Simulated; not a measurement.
Start of a relaxation of (Al,La)N alloy cell Al7LaN8 (wurtzite start), prepared with a machine-learned potential:

```
CELL_PARAMETERS angstrom
      6.49755     0.00000     0.00000
      0.00000     5.58405     0.00668
      0.00000     0.00611     5.14647
ATOMIC_POSITIONS crystal
  Al 0.01134 0.34102 0.00317
  Al 0.48866 0.34102 0.00317
  Al 0.25000 0.83851 0.99333
  Al 0.75000 0.81239 0.00365
  Al 0.25000 0.17584 0.49342
  La 0.75000 0.16560 0.49152
  Al 0.48639 0.66483 0.49194
  Al 0.01361 0.66483 0.49194
  N  0.03831 0.35786 0.36258
  N  0.46169 0.35786 0.36258
  N  0.25000 0.84919 0.37223
  N  0.75000 0.75936 0.36638
  N  0.25000 0.16778 0.86882
  N  0.75000 0.16427 0.96504
  N  0.49563 0.66982 0.86911
  N  0.00438 0.66982 0.86911
```

Calculation: PBE (plane waves to 420 eV, PAW). Scalar-relativistic, without spin–orbit coupling. Its k-point mesh 3×4×4, Fermi–Dirac width 0.01 eV.

Held fixed: nothing of the cell; free forces relaxed under 0.03 eV/Å.

Q: What does it relax into, and how much energy is released?

A: The energy falls by 0.031 eV, and the end has space group Pm, which the start had and the run cannot lower.

```
CELL_PARAMETERS angstrom
      6.52114     0.00000     0.00000
      0.00000     5.57361     0.01586
      0.00000     0.01450     5.19018
ATOMIC_POSITIONS crystal
  Al 0.01204 0.34170 0.00543
  Al 0.48796 0.34170 0.00543
  Al 0.25000 0.83828 0.99172
  Al 0.75000 0.81230 0.00532
  Al 0.25000 0.17330 0.49484
  La 0.75000 0.16658 0.49299
  Al 0.48651 0.66485 0.49104
  Al 0.01349 0.66485 0.49104
  N  0.04058 0.35769 0.36230
  N  0.45942 0.35769 0.36230
  N  0.25000 0.84969 0.37087
  N  0.75000 0.75671 0.36477
  N  0.25000 0.16763 0.86791
  N  0.75000 0.16594 0.96750
  N  0.49661 0.67054 0.86726
  N  0.00339 0.67054 0.86726
```
